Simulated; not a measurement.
The reference is ZrS₂ in the CdI2 type structure (space group P-3m1, No. 164; layered, stacked along the Cartesian z axis).

```
CELL_PARAMETERS angstrom
      3.63482     0.00000     0.00000
     -1.81741     3.14785     0.00000
      0.00000     0.00000     5.71960
ATOMIC_POSITIONS crystal
  Zr 0.00000 0.00000 0.00000
  S  0.33333 0.66667 0.25534
  S  0.66667 0.33333 0.74466
```

Cartesian axes are those of the cell as printed.

Computed with PBE-D3(BJ)/PAW, scalar-relativistic without spin-orbit coupling.

Now apply this change: uniaxial strain ε_zz = +1.00 %, all other strain components held at zero, atoms relaxed at fixed cell.

Q: Predict the stress tensor and what it implies for the stiffness.

A: Stress of the strained cell less that of the base (GPa, compression positive):
```
  -0.06    0.00    0.00
   0.00   -0.06    0.00
   0.00    0.00   -0.40
```

Then −Δσ_ii/ε with ε = 0.0100 gives relaxed-ion elastic constants: C33 ≈ 40 GPa.

Whether these cells are dynamically stable was not tested.
